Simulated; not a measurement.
B20 (FeSi-type) MnGe was calculated with PBEsol (plane waves, PAW).

Run with plane-wave cutoff 520 eV, 12×12×12 k mesh, Fermi–Dirac smearing 0.05 eV, spin-polarised start, scalar-relativistic PAW data made under PBE.

The cell is scaled about its equilibrium volume:

| V (Å³/atom) | P (GPa) | moment (μB per cell of 8 atoms) |
|---|---|---|
| 12.291 | 2.90 | 4.38 |
| 12.547 | 2.79 | 6.87 |
| 12.803 | -0.01 | 7.36 |
| 13.060 | -2.79 | 7.65 |
| 13.316 | -5.40 | 7.84 |

Note: all Mn moments were set parallel (ferromagnetic), with no search for other orders, whereas real MnGe is a helimagnet at low temperature; the relaxation could not lower the start's symmetry, so the cell can be a saddle point above a distorted one.
